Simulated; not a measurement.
GaSe, response to strain and stress

Consider GaSe (space group R3m, No. 160; a cell from a computed database, its experimental status unchecked; layered, stacked along the Cartesian z axis).

```
CELL_PARAMETERS angstrom
      1.88599     1.08888     7.93155
     -1.88599     1.08888     7.93155
      0.00000    -2.17775     7.93155
ATOMIC_POSITIONS crystal
  Ga 0.05153 0.05153 0.05153
  Ga 0.94884 0.94884 0.94884
  Se 0.76761 0.76761 0.76761
  Se 0.56600 0.56600 0.56600
```

Cartesian axes are those of the cell as printed.

Strains are applied to the cell and any free atomic positions relax; under stress the whole cell relaxes.

Level of theory: PBE-D3(BJ)/PAW, no spin-orbit coupling, earlier PAW set.

Candidates:
(a) uniaxial stress, 1 GPa compression along z
(b) isotropic strain +3.70 %
(c) strain tensor (xx, yy, zz, yz, xz, xy) = (+1.09, +1.98, +1.20, −0.57, −0.06, +0.55) %
(d) uniaxial strain ε_yy = −0.44 %

Notes on the quantities. energy relative to the base: free energy F.

Problem. Order them by energy relative to the base, lowest first.

Solution. (d) uniaxial strain ε_yy = −0.44 % (+0.1 meV/atom), (a) uniaxial stress, 1 GPa compression along z (+1.8 meV/atom), (c) strain tensor (xx, yy, zz, yz, xz, xy) = (+1.09, +1.98, +1.20, −0.57, −0.06, +0.55) % (+5.4 meV/atom), (b) isotropic strain +3.70 % (+28 meV/atom)

Beyond what the load breaks, stability against distortions was not tested.
